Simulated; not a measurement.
Most stable of the computed structures of the (331) surface of germanium against the chemical potentials. Δμ(H) counts from half an H2 molecule at 0 K. Candidates: H on every dangling bond; H on 5 of 6 dangling bonds, none on a one-bond Ge at depth 0.0 Å [spin, 1.0 μB a cell]; H on 5 of 6 dangling bonds, none on a one-bond Ge at depth 0.3 Å [spin, 0.9 μB a cell]; no caps [spin start, no net moment]; H on 5 of 6 dangling bonds, none on a one-bond Ge at depth 1.3 Å [spin, 1.0 μB a cell]. Reservoirs: Ge: germanium. These are constructed structures in small cells; real faces may alloy, dewet or reconstruct in larger ones, and not all known structures of the face are among them. Thin slabs of 28 Ge atoms a cell, Fermi-Dirac smearing of 0.025 eV. Bottom of the slabs: built like the top, H on every dangling bond, free. Relaxed from the named starts with such symmetry as they have, on meshes of like density; energies extrapolated to zero smearing; no spin-orbit coupling, no U. Spin-polarised runs, if any, are marked in brackets, and their order is one that fits the cell; the others ran without spin.

All values below come from PBE (plane waves to 420 eV, PAW).

```
Δμ(H) (eV)          lowest structure
----------  ------------------------
-2.0                         no caps
-1.5                         no caps
-1.0                         no caps
-0.5                             [?]
0.0         H on every dangling bond
```

Fill in the missing entry.


- -0.5, lowest structure: H on every dangling bond
